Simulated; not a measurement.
Base system: ZnSiP₂ in the chalcopyrite structure (space group I-42d, No. 122).

```
CELL_PARAMETERS angstrom
     -2.70935     2.70935     5.26972
      2.70935    -2.70935     5.26972
      2.70935     2.70935    -5.26972
ATOMIC_POSITIONS crystal
  Zn 0.75000 0.25000 0.50000
  Zn 0.00000 0.00000 0.00000
  Si 0.25000 0.75000 0.50000
  Si 0.50000 0.50000 0.00000
  P  0.14230 0.12500 0.51730
  P  0.60770 0.62500 0.48270
  P  0.37500 0.85770 0.98270
  P  0.87500 0.39230 0.01730
```

Cartesian axes are those of the cell as printed.

Computed with PBE (PAW, scalar-relativistic without spin-orbit coupling).

Before the change:

- Width of the top valence band: 1.19 eV

Perturbation: uniaxial strain ε_zz = −2.25 %, all other strain components held at zero; the atoms relax in the strained cell.

Problem. How does this affect the width of the top valence band?

Solution. The width of the top valence band increases by 0.115 eV (1.19 eV → 1.30 eV).

Problem. Predict the new stress.

Solution. The stress (xx, yy, zz, yz, xz, xy; compression positive) amounts to (1.49, 1.49, 3.06, 0.00, 0.00, 0.00) GPa.

The levels and masses belong to the bands next to the band gap. Whether these cells are dynamically stable was not tested.
